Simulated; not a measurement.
Here is the system:

Host crystal: wurtzite AlN, with a band gap (PBE, scalar-relativistic without spin-orbit coupling).

End structure of OH on the 1x1 (10-10) surface of wurtzite AlN (cut with top plane Al + N), one in a 2x1 cell, started at the site 'top Al':

```xyz
34
Lattice="6.2605 0.0000 0.0000 0.0000 5.0182 0.0000 0.0000 0.0000 28.5000" Properties=species:S:1:pos:R:3 pbc="T T T"
Al     1.5651     5.1306     9.9986
Al     4.6954     5.1306     9.9986
N      1.5651     1.8725     9.7801
N      4.6954     1.8725     9.7801
Al     0.0000     2.4583    10.5517
Al     3.1303     2.4583    10.5517
N      0.0000     4.3731    10.6282
N      3.1303     4.3731    10.6282
Al     0.0000     5.0106    12.4874
Al     3.1303     5.0106    12.4874
N      0.0000     1.8946    12.4474
N      3.1303     1.8946    12.4474
Al     1.5651     2.4809    13.3250
Al     4.6954     2.4809    13.3250
N      1.5651     4.3993    13.3470
N      4.6954     4.3993    13.3470
Al     1.5655     4.9992    15.1654
Al     4.6952     5.0006    15.1622
N      1.5674     1.8919    15.1481
N      4.6937     1.8963    15.1564
Al     0.0117     2.4907    16.0372
Al     3.1192     2.4919    16.0462
N      0.0028     4.4004    16.0411
N      3.1273     4.4026    16.0455
Al    -0.0606     4.9969    17.8915
Al     3.1957     4.9997    17.8965
N      0.0054     1.8687    17.8571
N      3.1278     1.8742    17.8789
Al     1.5549     2.4582    18.7989
Al     4.7051     2.5991    18.5230
N      1.5681     4.3157    18.4977
N      4.6978     4.3703    18.7264
O      1.3989     1.9673    20.4545
H      1.7491     2.4710    21.1987
```

Model: 34-atom slab, 8.9 Å thick at the start under the adsorbate (thin: gaps and levels are the slab's own), 3x4x1 mesh, Fermi-Dirac 0.01 eV, dipole correction, 16 atoms held, the rest relaxed; no symmetry held; spin-polarised, ending with about 1.0 μB a cell; orders that need a larger cell were not tried, no spin-orbit, no U, no dispersion correction. At the end it is bonded to Al. In PBE it is, or lies within 0.03 eV of, the lowest of the starts that converged.

A negative adsorption energy means that the adsorbate is more stable on the surface than in its reference.

Task: What change of the step from the bottom to the top vacuum level, against the clean slab does the program with PBE give?

Result: 0.31 eV

Task: Predict the adsorption energy against H2O(g) − ½ H2(g) from PBE.

Result: -0.22 eV
